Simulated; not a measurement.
The parent structure is KBr in the rock salt structure (space group Fm-3m, No. 225; a = 6.7055 Å). Axes: x, y, z lie along the cube axes.

Calculations: unnamed code, PBE, PAW, cutoff 420 eV, no spin-orbit coupling.

It is then changed as follows: biaxial strain +0.50 %, plane normal [001], relaxed out of plane (Cartesian); in-plane vectors clamped, the third vector and the atoms free.

Q: What happens to the in-plane stress?

A: The mean in-plane stress (compression positive) comes out as -0.2 GPa.

Q: How does this affect the out-of-plane strain?

A: The out-of-plane strain amounts to -0.16 %.

Stability against distortions was not tested.
